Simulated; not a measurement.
## Σ33 (554) [1-10] symmetric tilt, annealed from start 1, in Al (fcc)

Prepared with Mendelev's EAM (Al_mm.eam.fs) run with LAMMPS: 40 ps at 600 K, cooling over 40 ps and minimisation with the cell free along the normal, at the potential's lattice parameter; then scaled to the PBE one. Geometry as solved with PBE, support functions at accuracy medium on the grid of 420 eV (unnamed code).

```xyz
624
Lattice="23.22 0.00 0.00 0.00 17.15 0.00 0.00 0.00 26.52" Properties=species:S:1:pos:R:3 pbc="T T T"
Al     0.80     0.81     1.75
Al     3.32    16.53     1.59
Al     1.70    16.53     4.05
Al     0.18    16.53     6.52
Al     5.79     0.81     1.57
Al     4.18     0.81     3.96
Al     2.66     0.81     6.36
Al     1.05     0.81     8.71
Al    23.05     0.81    12.44
Al     8.24    16.53     1.61
Al     6.63    16.53     3.97
Al     5.11    16.53     6.35
Al     3.56    16.53     8.70
Al     1.83    16.53    10.95
Al    10.71     0.81     1.64
Al     9.09     0.81     3.98
Al     7.56     0.81     6.36
Al     6.03     0.81     8.75
Al     4.39     0.81    11.02
Al     2.53     0.81    13.21
Al    13.21    16.53     1.55
Al    11.55    16.53     3.92
Al    10.01    16.53     6.29
Al     8.50    16.53     8.75
Al     6.90    16.53    11.16
Al     4.97    16.53    13.42
Al    17.56     2.24    26.93
Al    14.04     0.81     3.72
Al    12.54     0.81     6.12
Al    10.99     0.81     8.56
Al     9.43     0.81    11.09
Al     7.36     0.82    13.67
Al    19.96     0.81    26.68
Al    16.31    16.53     2.94
Al    15.11    16.53     5.82
Al    13.55    16.53     8.28
Al    11.94    16.53    10.74
Al     9.75    16.53    13.50
Al    22.39     2.24    26.47
Al    18.77     0.81     2.77
Al    17.52     0.81     5.30
Al    16.21     0.81     7.94
Al    14.74     0.81    10.33
Al    13.27     0.81    12.64
Al    21.18    16.53     2.39
Al    20.03    16.53     5.08
Al    18.68    16.53     7.62
Al    17.27    16.53    10.16
Al    15.75    16.53    12.56
Al    22.42     0.81     4.36
Al    21.16     0.81     7.48
Al    19.73     0.81     9.98
Al    18.21     0.81    12.45
Al    22.18    16.53     9.97
Al    20.64    16.53    12.39
Al     0.80     3.67     1.75
Al     3.32     2.24     1.59
Al     1.70     2.24     4.05
Al     0.18     2.24     6.52
Al     5.79     3.67     1.57
Al     4.18     3.67     3.96
Al     2.66     3.67     6.36
Al     1.05     3.67     8.71
Al    23.05     3.67    12.44
Al     8.24     2.24     1.61
Al     6.63     2.24     3.97
Al     5.11     2.24     6.35
Al     3.56     2.24     8.70
Al     1.83     2.24    10.95
Al    10.71     3.67     1.64
Al     9.09     3.67     3.98
Al     7.56     3.67     6.36
Al     6.03     3.67     8.75
Al     4.39     3.67    11.02
Al     2.53     3.67    13.21
Al    13.21     2.24     1.55
Al    11.55     2.24     3.92
Al    10.01     2.24     6.29
Al     8.50     2.24     8.75
Al     6.90     2.24    11.16
Al     4.97     2.24    13.42
Al    17.56     5.10    26.93
Al    14.04     3.67     3.72
Al    12.54     3.67     6.12
Al    10.99     3.67     8.56
Al     9.43     3.67    11.09
Al     7.36     3.67    13.67
Al    19.96     3.67    26.68
Al    16.31     2.24     2.94
Al    15.11     2.24     5.82
Al    13.55     2.24     8.28
Al    11.94     2.24    10.74
Al     9.75     2.24    13.50
Al    22.39     5.10    26.47
Al    18.77     3.67     2.77
Al    17.52     3.67     5.30
Al    16.21     3.67     7.94
Al    14.74     3.67    10.33
Al    13.27     3.67    12.64
Al    21.18     2.24     2.39
Al    20.02     2.24     5.08
Al    18.68     2.24     7.62
Al    17.27     2.24    10.16
Al    15.75     2.24    12.56
Al    22.42     3.67     4.36
Al    21.16     3.67     7.48
Al    19.73     3.67     9.98
Al    18.21     3.67    12.45
Al    22.18     2.24     9.97
Al    20.64     2.24    12.39
Al     0.80     6.53     1.75
Al     3.32     5.10     1.59
Al     1.70     5.10     4.05
Al     0.18     5.10     6.52
Al     5.79     6.53     1.57
Al     4.18     6.53     3.96
Al     2.66     6.53     6.36
Al     1.05     6.53     8.71
Al    23.05     6.53    12.44
Al     8.24     5.10     1.61
Al     6.63     5.10     3.97
Al     5.11     5.10     6.35
Al     3.56     5.10     8.70
Al     1.83     5.10    10.95
Al    10.71     6.53     1.64
Al     9.09     6.53     3.98
Al     7.56     6.53     6.36
Al     6.03     6.53     8.75
Al     4.39     6.53    11.02
Al     2.53     6.53    13.21
Al    13.21     5.10     1.55
Al    11.55     5.10     3.92
Al    10.01     5.10     6.29
Al     8.50     5.10     8.75
Al     6.90     5.10    11.16
Al     4.97     5.10    13.42
Al    17.56     7.96    26.93
Al    14.04     6.53     3.72
Al    12.54     6.53     6.12
Al    10.99     6.53     8.56
Al     9.43     6.53    11.09
Al     7.36     6.53    13.67
Al    19.96     6.53    26.68
Al    16.31     5.10     2.94
Al    15.11     5.10     5.82
Al    13.55     5.10     8.28
Al    11.94     5.10    10.74
Al     9.75     5.10    13.50
Al    22.39     7.96    26.47
Al    18.77     6.53     2.77
Al    17.52     6.53     5.30
Al    16.21     6.53     7.94
Al    14.74     6.53    10.33
Al    13.27     6.53    12.64
Al    21.18     5.10     2.39
Al    20.02     5.10     5.08
Al    18.68     5.10     7.62
Al    17.27     5.10    10.16
Al    15.75     5.10    12.56
Al    22.42     6.53     4.36
Al    21.16     6.53     7.48
Al    19.73     6.53     9.98
Al    18.21     6.53    12.45
Al    22.18     5.10     9.97
Al    20.64     5.10    12.39
Al     0.80     9.39     1.75
Al     3.32     7.96     1.59
Al     1.70     7.96     4.05
Al     0.18     7.96     6.52
Al     5.79     9.39     1.57
Al     4.18     9.39     3.96
Al     2.66     9.39     6.36
Al     1.05     9.39     8.71
Al    23.05     9.39    12.44
Al     8.24     7.96     1.61
Al     6.63     7.96     3.97
Al     5.11     7.96     6.35
Al     3.56     7.96     8.70
Al     1.83     7.96    10.95
Al    10.71     9.39     1.64
Al     9.09     9.39     3.98
Al     7.56     9.39     6.36
Al     6.03     9.39     8.75
Al     4.39     9.39    11.02
Al     2.53     9.39    13.21
Al    13.21     7.96     1.55
Al    11.55     7.96     3.92
Al    10.01     7.96     6.29
Al     8.50     7.96     8.75
Al     6.90     7.96    11.16
Al     4.97     7.96    13.42
Al    17.56    10.82    26.93
Al    14.04     9.39     3.72
Al    12.54     9.39     6.12
Al    10.99     9.39     8.56
Al     9.43     9.39    11.09
Al     7.36     9.39    13.67
Al    19.96     9.39    26.68
Al    16.31     7.96     2.94
Al    15.11     7.96     5.82
Al    13.55     7.96     8.28
Al    11.94     7.96    10.74
Al     9.75     7.96    13.51
Al    22.39    10.82    26.47
Al    18.77     9.39     2.77
Al    17.52     9.39     5.30
Al    16.21     9.39     7.94
Al    14.74     9.39    10.33
Al    13.27     9.39    12.64
Al    21.18     7.96     2.39
Al    20.02     7.96     5.08
Al    18.68     7.96     7.62
Al    17.27     7.96    10.16
Al    15.75     7.96    12.56
Al    22.42     9.39     4.36
Al    21.16     9.39     7.48
Al    19.73     9.39     9.98
Al    18.21     9.39    12.45
Al    22.18     7.96     9.97
Al    20.64     7.96    12.39
Al     0.80    12.25     1.75
Al     3.32    10.82     1.59
Al     1.70    10.82     4.05
Al     0.18    10.82     6.52
Al     5.79    12.25     1.57
Al     4.18    12.25     3.96
Al     2.66    12.25     6.36
Al     1.05    12.25     8.71
Al    23.05    12.25    12.44
Al     8.24    10.82     1.61
Al     6.63    10.82     3.97
Al     5.11    10.82     6.35
Al     3.56    10.82     8.70
Al     1.83    10.82    10.95
Al    10.71    12.25     1.64
Al     9.09    12.25     3.98
Al     7.56    12.25     6.36
Al     6.03    12.25     8.75
Al     4.39    12.25    11.02
Al     2.53    12.25    13.21
Al    13.21    10.82     1.55
Al    11.55    10.82     3.92
Al    10.01    10.82     6.29
Al     8.50    10.82     8.75
Al     6.90    10.82    11.16
Al     4.97    10.82    13.42
Al    17.56    13.67    26.93
Al    14.04    12.25     3.72
Al    12.54    12.25     6.12
Al    10.99    12.25     8.56
Al     9.43    12.25    11.09
Al     7.36    12.25    13.67
Al    19.96    12.25    26.68
Al    16.31    10.82     2.94
Al    15.11    10.82     5.82
Al    13.55    10.82     8.28
Al    11.94    10.82    10.74
Al     9.75    10.82    13.50
Al    22.39    13.67    26.47
Al    18.77    12.24     2.77
Al    17.52    12.25     5.30
Al    16.21    12.25     7.94
Al    14.74    12.25    10.33
Al    13.27    12.25    12.64
Al    21.18    10.82     2.39
Al    20.02    10.82     5.08
Al    18.68    10.82     7.62
Al    17.27    10.82    10.16
Al    15.75    10.82    12.56
Al    22.42    12.25     4.36
Al    21.16    12.25     7.48
Al    19.73    12.25     9.98
Al    18.21    12.25    12.45
Al    22.18    10.82     9.97
Al    20.64    10.82    12.39
Al     0.80    15.10     1.75
Al     3.32    13.67     1.59
Al     1.70    13.67     4.05
Al     0.18    13.67     6.52
Al     5.79    15.10     1.57
Al     4.18    15.10     3.96
Al     2.66    15.10     6.36
Al     1.05    15.10     8.71
Al    23.05    15.10    12.44
Al     8.24    13.67     1.61
Al     6.63    13.67     3.97
Al     5.11    13.67     6.35
Al     3.56    13.67     8.70
Al     1.83    13.67    10.95
Al    10.71    15.10     1.64
Al     9.09    15.10     3.98
Al     7.56    15.10     6.36
Al     6.03    15.10     8.75
Al     4.39    15.10    11.02
Al     2.53    15.10    13.21
Al    13.21    13.67     1.55
Al    11.55    13.67     3.92
Al    10.01    13.67     6.29
Al     8.50    13.67     8.75
Al     6.90    13.67    11.16
Al     4.97    13.67    13.42
Al    17.56    16.53    26.93
Al    14.04    15.10     3.72
Al    12.54    15.10     6.12
Al    10.99    15.10     8.56
Al     9.43    15.10    11.09
Al     7.36    15.10    13.67
Al    19.96    15.10    26.68
Al    16.31    13.67     2.94
Al    15.11    13.67     5.82
Al    13.55    13.67     8.28
Al    11.94    13.67    10.74
Al     9.75    13.67    13.50
Al    22.39    16.53    26.47
Al    18.77    15.10     2.77
Al    17.52    15.10     5.30
Al    16.21    15.10     7.94
Al    14.74    15.10    10.33
Al    13.27    15.10    12.64
Al    21.18    13.67     2.39
Al    20.02    13.67     5.08
Al    18.68    13.67     7.62
Al    17.27    13.67    10.16
Al    15.75    13.67    12.56
Al    22.42    15.10     4.36
Al    21.16    15.10     7.48
Al    19.73    15.10     9.98
Al    18.21    15.10    12.45
Al    22.18    13.67     9.97
Al    20.64    13.67    12.39
Al     1.87     2.24    25.70
Al     4.28     0.81    25.65
Al     2.74     0.81    23.23
Al     1.53     0.81    19.78
Al     6.71     2.24    25.71
Al     5.19     2.24    23.24
Al     3.76     2.24    20.74
Al     2.50     2.24    17.62
Al     0.90     2.24    15.01
Al     9.18     0.81    25.82
Al     7.66     0.81    23.42
Al     6.25     0.81    20.88
Al     4.90     0.81    18.34
Al     3.74     0.81    15.65
Al    11.65     2.24    25.91
Al    10.19     2.24    23.59
Al     8.72     2.24    21.20
Al     7.40     2.24    18.57
Al     6.15     2.24    16.03
Al    15.18     0.81    26.77
Al    12.99     0.81    24.01
Al    11.37     0.81    21.54
Al     9.82     0.81    19.08
Al     8.61     0.81    16.20
Al    15.49     2.24    24.35
Al    13.94     2.24    21.82
Al    12.39     2.24    19.39
Al    10.88     2.24    16.98
Al    18.03     0.81    24.42
Al    16.43     0.81    22.01
Al    14.91     0.81    19.56
Al    13.37     0.81    17.18
Al    11.71     0.81    14.81
Al    20.53     2.24    24.28
Al    18.89     2.24    22.01
Al    17.37     2.24    19.63
Al    15.84     2.24    17.25
Al    14.21     2.24    14.90
Al    23.09     0.81    24.21
Al    21.37     0.81    21.96
Al    19.81     0.81    19.61
Al    18.29     0.81    17.23
Al    16.68     0.81    14.88
Al     0.65     2.24    21.98
Al    22.26     2.24    19.62
Al    20.74     2.24    17.22
Al    19.13     2.24    14.83
Al     0.01     0.81    17.31
Al    21.60     0.81    14.85
Al     1.87     5.10    25.70
Al     4.28     3.67    25.65
Al     2.74     3.67    23.23
Al     1.53     3.67    19.78
Al     6.71     5.10    25.71
Al     5.19     5.10    23.24
Al     3.76     5.10    20.74
Al     2.50     5.10    17.62
Al     0.90     5.10    15.01
Al     9.18     3.67    25.82
Al     7.66     3.67    23.42
Al     6.25     3.67    20.88
Al     4.90     3.67    18.34
Al     3.74     3.67    15.65
Al    11.65     5.10    25.91
Al    10.19     5.10    23.59
Al     8.72     5.10    21.20
Al     7.40     5.10    18.57
Al     6.15     5.10    16.03
Al    15.18     3.67    26.77
Al    12.99     3.67    24.01
Al    11.37     3.67    21.54
Al     9.82     3.67    19.08
Al     8.61     3.67    16.20
Al    15.49     5.10    24.35
Al    13.94     5.10    21.82
Al    12.39     5.10    19.39
Al    10.88     5.10    16.98
Al    18.03     3.67    24.42
Al    16.43     3.67    22.01
Al    14.91     3.67    19.56
Al    13.37     3.67    17.18
Al    11.71     3.67    14.81
Al    20.53     5.10    24.28
Al    18.89     5.10    22.01
Al    17.37     5.10    19.63
Al    15.84     5.10    17.25
Al    14.21     5.10    14.90
Al    23.09     3.67    24.21
Al    21.37     3.67    21.96
Al    19.81     3.67    19.61
Al    18.29     3.67    17.23
Al    16.68     3.67    14.88
Al     0.65     5.10    21.98
Al    22.26     5.10    19.62
Al    20.74     5.10    17.22
Al    19.13     5.10    14.83
Al     0.01     3.67    17.31
Al    21.60     3.67    14.85
Al     1.87     7.96    25.70
Al     4.28     6.53    25.65
Al     2.74     6.53    23.23
Al     1.53     6.53    19.78
Al     6.71     7.96    25.71
Al     5.19     7.96    23.24
Al     3.76     7.96    20.74
Al     2.50     7.96    17.62
Al     0.90     7.96    15.01
Al     9.18     6.53    25.82
Al     7.66     6.53    23.42
Al     6.25     6.53    20.88
Al     4.90     6.53    18.34
Al     3.74     6.53    15.65
Al    11.65     7.96    25.91
Al    10.19     7.96    23.59
Al     8.72     7.96    21.20
Al     7.40     7.96    18.57
Al     6.16     7.96    16.03
Al    15.18     6.53    26.77
Al    12.99     6.53    24.01
Al    11.37     6.53    21.54
Al     9.82     6.53    19.08
Al     8.61     6.53    16.20
Al    15.49     7.96    24.35
Al    13.94     7.96    21.82
Al    12.39     7.96    19.39
Al    10.88     7.96    16.98
Al    18.03     6.53    24.42
Al    16.43     6.53    22.01
Al    14.91     6.53    19.56
Al    13.37     6.53    17.18
Al    11.71     6.53    14.81
Al    20.53     7.96    24.28
Al    18.89     7.96    22.01
Al    17.37     7.96    19.63
Al    15.84     7.96    17.25
Al    14.21     7.96    14.90
Al    23.09     6.53    24.21
Al    21.37     6.53    21.96
Al    19.81     6.53    19.61
Al    18.29     6.53    17.23
Al    16.68     6.53    14.88
Al     0.65     7.96    21.98
Al    22.26     7.96    19.62
Al    20.74     7.96    17.22
Al    19.13     7.96    14.83
Al     0.01     6.53    17.31
Al    21.60     6.53    14.85
Al     1.87    10.82    25.70
Al     4.28     9.39    25.65
Al     2.74     9.39    23.23
Al     1.53     9.39    19.78
Al     6.71    10.82    25.71
Al     5.19    10.82    23.24
Al     3.76    10.82    20.74
Al     2.50    10.82    17.62
Al     0.90    10.82    15.01
Al     9.18     9.39    25.82
Al     7.66     9.39    23.42
Al     6.25     9.39    20.88
Al     4.90     9.39    18.34
Al     3.74     9.39    15.65
Al    11.65    10.82    25.91
Al    10.19    10.82    23.59
Al     8.72    10.82    21.20
Al     7.40    10.82    18.57
Al     6.15    10.82    16.03
Al    15.18     9.39    26.77
Al    12.99     9.39    24.01
Al    11.37     9.39    21.54
Al     9.82     9.39    19.08
Al     8.61     9.39    16.20
Al    15.49    10.82    24.35
Al    13.94    10.82    21.82
Al    12.39    10.82    19.39
Al    10.88    10.82    16.98
Al    18.03     9.39    24.42
Al    16.43     9.39    22.01
Al    14.91     9.39    19.56
Al    13.37     9.39    17.18
Al    11.71     9.39    14.81
Al    20.53    10.82    24.28
Al    18.89    10.82    22.01
Al    17.37    10.82    19.63
Al    15.84    10.82    17.25
Al    14.21    10.82    14.90
Al    23.09     9.39    24.21
Al    21.37     9.39    21.96
Al    19.81     9.39    19.61
Al    18.29     9.39    17.23
Al    16.68     9.39    14.88
Al     0.65    10.82    21.98
Al    22.26    10.82    19.62
Al    20.74    10.82    17.22
Al    19.13    10.82    14.83
Al     0.01     9.39    17.31
Al    21.60     9.39    14.85
Al     1.87    13.67    25.70
Al     4.28    12.25    25.65
Al     2.74    12.25    23.23
Al     1.53    12.25    19.78
Al     6.71    13.67    25.71
Al     5.19    13.67    23.24
Al     3.76    13.67    20.74
Al     2.50    13.67    17.62
Al     0.90    13.67    15.01
Al     9.18    12.25    25.82
Al     7.66    12.25    23.42
Al     6.25    12.25    20.88
Al     4.90    12.25    18.34
Al     3.74    12.25    15.65
Al    11.65    13.67    25.91
Al    10.19    13.67    23.59
Al     8.72    13.67    21.20
Al     7.40    13.67    18.57
Al     6.16    13.67    16.03
Al    15.18    12.25    26.77
Al    12.99    12.25    24.01
Al    11.37    12.25    21.54
Al     9.82    12.25    19.08
Al     8.61    12.25    16.20
Al    15.49    13.67    24.35
Al    13.94    13.67    21.82
Al    12.39    13.67    19.39
Al    10.88    13.67    16.98
Al    18.03    12.25    24.42
Al    16.43    12.25    22.01
Al    14.91    12.25    19.56
Al    13.37    12.25    17.18
Al    11.71    12.25    14.81
Al    20.53    13.67    24.28
Al    18.89    13.67    22.01
Al    17.37    13.67    19.63
Al    15.84    13.67    17.25
Al    14.21    13.67    14.90
Al    23.09    12.25    24.21
Al    21.37    12.25    21.96
Al    19.81    12.25    19.61
Al    18.29    12.25    17.23
Al    16.68    12.25    14.88
Al     0.65    13.67    21.98
Al    22.26    13.67    19.62
Al    20.74    13.67    17.22
Al    19.13    13.67    14.83
Al     0.01    12.25    17.31
Al    21.60    12.25    14.85
Al     1.87    16.53    25.70
Al     4.28    15.10    25.65
Al     2.74    15.10    23.23
Al     1.53    15.10    19.78
Al     6.71    16.53    25.71
Al     5.19    16.53    23.24
Al     3.76    16.53    20.74
Al     2.50    16.53    17.62
Al     0.90    16.53    15.01
Al     9.18    15.10    25.82
Al     7.66    15.10    23.42
Al     6.25    15.10    20.88
Al     4.90    15.10    18.34
Al     3.74    15.10    15.65
Al    11.65    16.53    25.91
Al    10.19    16.53    23.59
Al     8.72    16.53    21.20
Al     7.40    16.53    18.57
Al     6.15    16.53    16.03
Al    15.18    15.10    26.77
Al    12.99    15.10    24.01
Al    11.37    15.10    21.54
Al     9.82    15.10    19.08
Al     8.61    15.10    16.20
Al    15.49    16.53    24.35
Al    13.94    16.53    21.82
Al    12.39    16.53    19.39
Al    10.88    16.53    16.98
Al    18.03    15.10    24.42
Al    16.43    15.10    22.01
Al    14.91    15.10    19.56
Al    13.37    15.10    17.18
Al    11.71    15.10    14.81
Al    20.53    16.53    24.28
Al    18.89    16.53    22.01
Al    17.37    16.53    19.63
Al    15.84    16.53    17.25
Al    14.21    16.53    14.90
Al    23.09    15.10    24.21
Al    21.37    15.10    21.96
Al    19.81    15.10    19.61
Al    18.29    15.10    17.23
Al    16.68    15.10    14.88
Al     0.65    16.53    21.98
Al    22.26    16.53    19.62
Al    20.74    16.53    17.22
Al    19.13    16.53    14.83
Al     0.01    15.10    17.31
Al    21.60    15.10    14.85
```
